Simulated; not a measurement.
We consider cubic perovskite KZnF₃, described by dielectric-dependent PBE hybrid (plane waves, PAW).

Numerical settings: plane-wave cutoff 460 eV, 6×6×6 k mesh, Fermi–Dirac smearing 0.01 eV, exact-exchange fraction 0.419 as found, scalar-relativistic PAW data made under PBE.

Cell (measured lattice):

KZnF3 has the cubic space group Pm-3m (No. 221), the cubic perovskite structure, Pearson symbol cP5. Lattice parameters: a = b = c = 4.0550 Å, α = β = γ = 90.00°. K on 1a sees 12 F at 2.867 Å (cuboctahedral). Zn on 1b is coordinated by 6 F at 2.027 Å (octahedral). F on 3c sees 2 Zn at 2.027 Å and 4 K at 2.867 Å (octahedral). (Neighbours: up to the widest gap in distance over summed covalent radii, below 1.35, at either atom; cation-cation and far metal-metal contacts left out.)

Task: Give the computed band gap and smallest direct gap on the k points sampled.

Result: 
* **band gap**: 9.32 eV (on the SCF k mesh) (indirect)
* **smallest direct gap on the k points sampled**: 10.93 eV

Note: cell and atoms aren't relaxed at this level (pressure -0.6 GPa).

The computed numbers hold no vibrational or temperature effects.

Computing time: roughly 4 core-minutes.
